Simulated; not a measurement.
Start from KMgF$_{3}$ in the cubic perovskite structure (space group Pm-3m, No. 221; a = 4.054 Å). Axes: x, y, z lie along the cube axes.

Structures relaxed with PBE, scalar-relativistic without spin-orbit coupling.

Base:

Simulated powder pattern, Cu Kα1, λ = 1.54056 Å (kinematic, ideal powder, no thermal factors, no anomalous dispersion; the 10 strongest lines at most, above 2 %, up to 2θ = 90°):

```json
[
 {"2θ (°)": "31.17", "I/Imax (%)": "82", "hkl": "(110)"},
 {"2θ (°)": "38.43", "I/Imax (%)": "75", "hkl": "(111)"},
 {"2θ (°)": "44.67", "I/Imax (%)": "100", "hkl": "(200)"},
 {"2θ (°)": "55.47", "I/Imax (%)": "30", "hkl": "(211)"},
 {"2θ (°)": "65.01", "I/Imax (%)": "52", "hkl": "(220)"},
 {"2θ (°)": "73.86", "I/Imax (%)": "12", "hkl": "(310)"},
 {"2θ (°)": "78.12", "I/Imax (%)": "16", "hkl": "(311)"},
 {"2θ (°)": "82.32", "I/Imax (%)": "16", "hkl": "(222)"}
]
```

Now apply this change: tensile biaxial strain of 3.00 % in the plane normal to [001], as in epitaxy on a mismatched substrate; the out-of-plane cell vector and the atoms relax.

### Question
Where do the lines fall after the change?

### Answer

Simulated powder pattern, Cu Kα1, λ = 1.54056 Å (kinematic, ideal powder, no thermal factors, no anomalous dispersion; the 10 strongest lines at most, above 2 %, up to 2θ = 90°):

```csv
2θ (°),I/Imax (%),hkl
30.24,38,(110)
31.00,71,(101)
37.90,100,(111)
43.30,94,(200)
45.50,40,(002)
54.20,27,(211)
62.90,25,(220)
64.62,46,(202)
75.84,15,(311)
81.00,21,(222)
```

The indices refer to the base's conventional cell; one index is shown for lines that coincide. The space group is now P4/mmm (No. 123).

No phonon test of stability was made.
